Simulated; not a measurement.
Start from BaTiO3 (space group R3m, No. 160).

```
CELL_PARAMETERS angstrom
      2.81731     1.62657     2.30835
     -2.81731     1.62657     2.30835
      0.00000    -3.25315     2.30835
ATOMIC_POSITIONS crystal
  Ba 0.00040 0.00040 0.00040
  Ti 0.51147 0.51147 0.51147
  O  0.48850 0.98221 0.48850
  O  0.48850 0.48850 0.98221
  O  0.98221 0.48850 0.48850
```

Level of theory: PBEsol, without spin-orbit coupling.

Before the change:

The gap between the host's bands is 2.32 eV.

One thing is altered: electron doping at 2.0×10^22 cm⁻³ (1.27 per cell), with a uniform compensating background at fixed cell, the atoms relaxed again, and a 300 K Fermi–Dirac width.

Question: What happens to the Fermi level from band edge?

Answer: The Fermi level relative to the doped band's edge (positive inside the band; to 0.05 eV) amounts to +1.10 eV.

Question: Estimate the effect on the gap character.

Answer: The gap character comes out as direct at Γ.

Question: Estimate the effect on the gap between the host's bands.

Answer: The gap between the host's bands rises by 0.84 eV, from 2.32 eV to 3.16 eV. The doped cell's atoms relax to the centrosymmetric R-3m arrangement, so this change includes the loss of the polar distortion.

Carriers are added with a uniform compensating background; total energy and stress of such cells depend on the potential's zero and are not compared; many-body gap narrowing is missing at this level. Stability against distortions was not tested. The final runs are not spin-polarised. This is not the structure that BaTiO3 has at room temperature and ambient pressure. k-point labels follow each cell's own Brillouin zone.
